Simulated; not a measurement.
Starting geometry of a relaxation of a model of amorphous Hf22O46 on rock-salt TiN (001), as a machine-learned potential (CHGNet) left it. It is a model cell: composition and starting density were chosen by hand.

```
Hf11Ti18N18O23
1.0
    9.00904     0.00000     0.00000
    0.00000     9.00904     0.00000
    0.00000     0.00000    19.39950
N Ti Hf O
36 36 22 46
Direct
  0.18707   0.17101   0.01130
  0.17802   0.50061   0.02336
  0.18906   0.82839   0.01055
  0.51779   0.16811   0.02227
  0.52129   0.50602   0.01567
  0.51900   0.83611   0.02181
  0.84730   0.16547   0.01515
  0.85418   0.50492   0.02146
  0.85482   0.83606   0.00191
  0.01672   0.00340   0.12156
  0.01420   0.33573   0.12651
  0.01527   0.67299   0.12739
  0.34692   0.00415   0.12702
  0.34863   0.33846   0.12479
  0.34815   0.67061   0.12914
  0.68367   0.00344   0.12364
  0.68315   0.33817   0.12692
  0.68443   0.67263   0.12408
  0.17790   0.17372   0.23362
  0.17697   0.50787   0.23908
  0.18002   0.83934   0.23565
  0.51155   0.17215   0.23453
  0.51440   0.50771   0.23270
  0.51178   0.84032   0.23742
  0.84667   0.17278   0.23496
  0.84943   0.50737   0.23864
  0.84726   0.84011   0.23410
  0.00903   0.00956   0.33824
  0.00752   0.33778   0.35294
  0.01243   0.67947   0.35080
  0.34000   0.00995   0.34621
  0.34220   0.34447   0.33674
  0.35262   0.67422   0.34794
  0.67594   0.00776   0.34011
  0.67913   0.34114   0.33844
  0.68129   0.67719   0.34021
  0.01886   0.00035   0.01575
  0.01119   0.33832   0.01865
  0.01734   0.66367   0.02481
  0.35894   0.00241   0.02246
  0.35182   0.34028   0.01975
  0.35135   0.66514   0.02494
  0.67838   0.00426   0.01688
  0.68673   0.33466   0.02328
  0.68888   0.67562   0.01706
  0.18071   0.17154   0.12442
  0.17954   0.50308   0.13025
  0.18221   0.83797   0.12657
  0.51542   0.17051   0.12762
  0.51736   0.50599   0.12609
  0.51633   0.83786   0.12853
  0.85004   0.16942   0.12576
  0.84982   0.50509   0.12928
  0.84920   0.83887   0.12469
  0.01228   0.00583   0.23291
  0.01199   0.33968   0.23780
  0.01298   0.67481   0.23834
  0.34443   0.00641   0.23580
  0.34481   0.34042   0.23296
  0.34614   0.67347   0.23718
  0.67976   0.00515   0.23331
  0.68132   0.33974   0.23380
  0.68210   0.67505   0.23434
  0.17484   0.17739   0.34072
  0.18511   0.50689   0.34696
  0.17870   0.84511   0.34218
  0.50870   0.17621   0.34060
  0.51648   0.50574   0.33792
  0.51480   0.84383   0.34458
  0.83486   0.16978   0.34104
  0.84363   0.51134   0.34598
  0.84146   0.84561   0.34440
  0.83488   0.94590   0.71664
  0.16103   0.84177   0.62978
  0.68534   0.36295   0.72655
  0.19972   0.18651   0.89876
  0.25479   0.46511   0.60095
  0.98651   0.30428   0.47009
  0.32648   0.34844   0.75336
  0.98451   0.57297   0.76998
  0.52721   0.51201   0.90029
  0.22278   0.81257   0.89446
  0.79061   0.99176   0.52706
  0.47516   0.70168   0.73270
  0.80952   0.21739   0.86891
  0.50454   0.03526   0.64047
  0.02360   0.69109   0.46874
  0.98042   0.24800   0.63944
  0.76660   0.60130   0.59837
  0.60125   0.32098   0.49996
  0.49964   0.02594   0.82835
  0.32729   0.02696   0.47085
  0.84926   0.83953   0.87955
  0.41097   0.65393   0.48048
  0.58903   0.65405   0.54766
  0.35690   0.34104   0.90981
  0.15551   0.44618   0.79614
  0.67504   0.00614   0.89968
  0.03115   0.01093   0.67023
  0.79119   0.17663   0.68893
  0.47978   0.17779   0.44078
  0.50262   0.49067   0.79373
  0.18846   0.29663   0.67173
  0.95237   0.73654   0.56918
  0.72288   0.90311   0.62172
  0.00559   0.29199   0.90819
  0.82675   0.75839   0.77870
  0.17820   0.85373   0.45202
  0.49187   0.23906   0.68495
  0.75193   0.38590   0.57290
  0.41547   0.38419   0.54986
  0.38118   0.81435   0.81361
  0.87543   0.03414   0.81015
  0.68650   0.67861   0.90343
  0.88363   0.51115   0.45536
  0.65055   0.58922   0.68802
  0.59227   0.93810   0.73800
  0.25301   0.67953   0.56363
  0.60328   0.10840   0.55347
  0.16734   0.18114   0.44906
  0.84936   0.85127   0.45220
  0.34611   0.54430   0.68855
  0.05621   0.98051   0.90668
  0.95658   0.12578   0.55160
  0.05877   0.39427   0.56125
  0.19952   0.54032   0.45241
  0.79108   0.19097   0.45474
  0.35048   0.64433   0.92064
  0.82875   0.40533   0.80542
  0.30532   0.14549   0.80122
  0.67139   0.34768   0.92245
  0.31491   0.01703   0.57526
  0.35319   0.00548   0.91335
  0.08178   0.71589   0.70306
  0.47980   0.85483   0.45294
  0.37002   0.84867   0.67104
  0.53553   0.49269   0.43839
  0.03704   0.70085   0.86313
  0.61461   0.21337   0.80529
  0.89930   0.45552   0.68139
```

Calculation: PBE, scalar-relativistic without spin-orbit coupling (plane waves to 420 eV, PAW). Sampling: a 2×2×1 Γ-centred mesh; Fermi-Dirac width 0.1 eV; no spin polarisation. The cell may change along c alone.

Neighbours within N-N 1.70 Å, N-Ti 2.44 Å, N-Hf 2.71 Å, N-O 1.64 Å, Ti-Ti 3.12 Å, Ti-Hf 3.23 Å, Ti-O 2.49 Å, Hf-Hf 3.34 Å, Hf-O 2.76 Å, O-O 1.58 Å count as bonded. Two cations that share two anions don't count as bonded, nor two that share one unless they lie closer than Ti-Ti 3.04 Å, Ti-Hf 3.15 Å, Hf-Hf 3.25 Å.

**Question.** What does the relaxation do?

**Answer.** The energy falls by 9 meV/atom in 18 steps, and the largest force component goes from 0.82 to 0.028 eV/Å. The run converged. The volume changes by +1.7 %, to 1601.6 Å³ (the energy change holds a step of up to some meV/atom where a fresh plane-wave basis is taken at the new cell). Stress components of up to 5.3 GPa stay. Mean coordination at one set of cut-offs (metal atoms count anions alone where O, N, F or Cl are present; crystal and film together): N 5.72 to 5.72, Ti 5.97 to 5.97, Hf 6.00 to 6.14, O 3.07 to 3.13.

**Question.** How do the atoms move (Å, apart from the cell's own change and a common shift)?

**Answer.** 
| atom | dx | dy | dz |
|---|---|---|---|
| O95 | -0.37 | 0.19 | 0.06 |
| Hf89 | -0.32 | 0.24 | -0.06 |
| O104 | -0.25 | 0.16 | -0.17 |
| O110 | -0.19 | 0.24 | 0.01 |
| Hf94 | -0.20 | 0.06 | -0.13 |
| O118 | -0.23 | -0.07 | -0.06 |
| O126 | -0.15 | -0.15 | -0.11 |
| O140 | 0.08 | -0.19 | 0.12 |
| O108 | 0.15 | -0.16 | -0.07 |
| O134 | -0.21 | -0.01 | -0.07 |
| O121 | 0.06 | 0.06 | -0.16 |
| O130 | 0.03 | 0.10 | 0.12 |
| O135 | 0.08 | -0.01 | -0.13 |
| O127 | 0.14 | 0.03 | -0.07 |
| O96 | 0.00 | 0.03 | 0.15 |
| Hf78 | 0.13 | 0.04 | -0.05 |
| O120 | 0.04 | -0.10 | -0.10 |
| O132 | 0.09 | -0.08 | -0.08 |
| O102 | -0.10 | 0.08 | 0.05 |
| O114 | -0.01 | 0.00 | 0.14 |
| O107 | -0.06 | -0.03 | 0.12 |
| O119 | 0.13 | 0.02 | 0.00 |
| O111 | -0.02 | -0.11 | -0.06 |
| O101 | 0.10 | -0.05 | -0.03 |
| Hf75 | 0.06 | -0.07 | -0.07 |
| O123 | -0.07 | 0.03 | 0.09 |
| Hf83 | 0.09 | -0.07 | -0.01 |
| O115 | -0.06 | -0.03 | -0.09 |
| Hf88 | 0.06 | -0.09 | 0.00 |
| Hf92 | 0.09 | -0.03 | -0.05 |
| N9 | 0.00 | 0.00 | 0.10 |
| O100 | 0.01 | -0.09 | -0.04 |
| Hf90 | 0.05 | 0.02 | -0.08 |
| Hf80 | -0.08 | -0.04 | 0.04 |
| O138 | -0.03 | 0.00 | 0.10 |
| O124 | 0.06 | -0.08 | -0.01 |
| O137 | -0.06 | 0.07 | 0.03 |
| Hf76 | -0.01 | 0.03 | 0.09 |
| Hf73 | 0.02 | -0.06 | 0.07 |
| O105 | -0.06 | -0.06 | 0.04 |
| Hf87 | -0.07 | -0.03 | -0.05 |
| O98 | 0.01 | 0.05 | 0.07 |
| O128 | 0.02 | 0.05 | 0.06 |
| Hf77 | 0.04 | -0.07 | -0.03 |
| O106 | -0.01 | 0.06 | 0.06 |
| O136 | -0.07 | 0.02 | 0.05 |
| N29 | 0.04 | 0.00 | -0.07 |
| N31 | 0.03 | -0.01 | -0.07 |
| Ti65 | 0.05 | -0.03 | -0.06 |
| O125 | 0.01 | -0.08 | 0.02 |
| Ti57 | 0.02 | -0.01 | -0.07 |
| O129 | -0.07 | 0.02 | 0.03 |
| Hf86 | 0.06 | 0.00 | -0.04 |
| Ti69 | 0.05 | -0.03 | -0.05 |
| O112 | -0.04 | 0.05 | 0.03 |
| N30 | 0.01 | -0.01 | -0.07 |
| O103 | 0.06 | -0.04 | -0.02 |
| Hf93 | -0.02 | 0.02 | 0.07 |
| N7 | 0.02 | 0.03 | 0.06 |
| Ti60 | 0.04 | -0.02 | -0.05 |
| Ti58 | 0.02 | 0.00 | -0.06 |
| Ti37 | -0.04 | 0.02 | 0.05 |
| O133 | 0.00 | 0.01 | 0.06 |
| N3 | -0.01 | 0.02 | 0.05 |
| N1 | 0.00 | 0.00 | 0.06 |
| Ti71 | 0.02 | -0.01 | -0.05 |
| Hf84 | -0.02 | 0.02 | 0.05 |
| Hf82 | -0.02 | 0.02 | 0.05 |
| N32 | 0.04 | -0.03 | 0.01 |
| O122 | -0.02 | 0.03 | -0.04 |
| Ti68 | 0.02 | -0.02 | 0.04 |
| O139 | 0.04 | -0.01 | -0.03 |
| O116 | 0.01 | 0.03 | 0.04 |
| Hf91 | -0.01 | 0.03 | 0.04 |
| N5 | 0.00 | 0.00 | 0.05 |
| O117 | -0.01 | -0.02 | 0.04 |
| Ti43 | 0.03 | 0.02 | 0.04 |
| N23 | 0.02 | -0.01 | 0.04 |
| N20 | 0.04 | -0.01 | -0.03 |
| Ti66 | 0.00 | 0.00 | -0.05 |
| Ti48 | 0.03 | 0.00 | 0.03 |
| O131 | -0.02 | -0.02 | 0.04 |
| Ti41 | 0.00 | 0.00 | 0.05 |
| Ti56 | 0.03 | 0.00 | -0.04 |
| Hf74 | 0.00 | -0.04 | 0.02 |
| Ti52 | 0.00 | 0.01 | 0.04 |
| Hf81 | -0.02 | -0.01 | 0.04 |
| Hf85 | -0.02 | 0.03 | 0.03 |
| Hf79 | -0.01 | 0.04 | -0.01 |
| N28 | 0.03 | -0.01 | -0.03 |
| N33 | 0.00 | -0.02 | -0.04 |
| Ti55 | 0.01 | 0.00 | -0.04 |
| Ti39 | 0.01 | -0.01 | 0.03 |
| Ti61 | 0.03 | 0.00 | -0.03 |
| Ti64 | 0.02 | -0.03 | -0.02 |
| O97 | -0.02 | 0.02 | -0.02 |
| N13 | 0.03 | 0.01 | -0.02 |
| N10 | 0.01 | 0.01 | 0.03 |
| Ti72 | 0.02 | 0.02 | -0.02 |
| Ti50 | 0.00 | 0.00 | 0.04 |
| Ti63 | 0.02 | 0.00 | -0.03 |
| Ti40 | 0.03 | 0.00 | 0.01 |
| Ti70 | 0.03 | 0.01 | -0.02 |
| N24 | 0.03 | -0.01 | -0.02 |
| N34 | 0.03 | 0.00 | -0.02 |
| N14 | 0.02 | 0.00 | 0.03 |
| Ti38 | 0.01 | 0.03 | 0.01 |
| Ti45 | 0.00 | 0.02 | 0.02 |
| N2 | 0.02 | 0.02 | 0.01 |
| N22 | 0.03 | 0.01 | 0.01 |
| Ti67 | 0.02 | 0.00 | -0.02 |
| N35 | 0.01 | -0.01 | 0.03 |
| Ti46 | 0.02 | 0.00 | 0.02 |
| N4 | 0.00 | 0.02 | 0.02 |
| Ti47 | 0.03 | -0.01 | 0.01 |
| Ti51 | 0.02 | 0.01 | 0.02 |
| Ti42 | 0.00 | 0.03 | 0.00 |
| O99 | 0.01 | -0.02 | 0.01 |
| N19 | 0.02 | -0.01 | 0.01 |
| N15 | 0.02 | 0.01 | -0.02 |
| N11 | 0.01 | 0.02 | -0.01 |
| Ti59 | 0.01 | 0.00 | -0.02 |
| Ti53 | 0.00 | -0.01 | 0.02 |
| Ti62 | 0.01 | 0.01 | -0.02 |
| N6 | 0.01 | 0.01 | 0.02 |
| N18 | 0.01 | 0.00 | 0.02 |
| N36 | 0.02 | -0.01 | -0.01 |
| Ti49 | 0.01 | 0.00 | 0.02 |
| N8 | -0.01 | 0.00 | 0.02 |
| Ti54 | 0.01 | 0.01 | -0.02 |
| N12 | 0.02 | -0.01 | -0.01 |
| N16 | 0.00 | 0.02 | 0.01 |
| N26 | 0.00 | -0.01 | -0.02 |
| N21 | 0.02 | 0.00 | 0.00 |
| N27 | 0.02 | 0.00 | 0.01 |
| O109 | 0.02 | 0.00 | 0.00 |
| N25 | 0.01 | 0.01 | 0.00 |
| Ti44 | 0.00 | -0.01 | 0.00 |
| O113 | 0.00 | 0.00 | 0.00 |
| N17 | 0.00 | 0.00 | 0.00 |
